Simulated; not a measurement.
The parent structure is PtS2 in the CdI2 type structure (space group P-3m1, No. 164; a = 3.584 Å, c = 4.657 Å; layered, stacked along the Cartesian z axis). Axes: x lies along a and z along c of the hexagonal cell.

Method: PBE-D3(BJ), no spin-orbit coupling. The parent cell is relaxed at this level, which draws the layers together: c comes out well below the measured value, and the stiffness belongs to this compressed stacking.

Modification: every lattice vector is shortened by 2.50 %; the atoms relax in the strained cell.

Task: Predict the stress tensor and what it implies for the stiffness.

Result: Stress of the strained cell less that of the base (GPa, compression positive):
```
    9.5     0.0     0.0
    0.0     9.5     0.0
    0.0     0.0     3.5
```

Then B = −ΔP/(ΔV/V₀) with ΔV/V₀ = -0.0731 gives secant stiffness values (nonlinear terms included at this strain): B (at held cell shape, above the free-shape value) ≈ 103 GPa.

As a check, the harmonic strain energy −½ V₀ Δσ:ε is 30 meV/atom; the computed energy rise is 28 meV/atom.

Whether these cells are dynamically stable was not tested. The final runs are not spin-polarised.
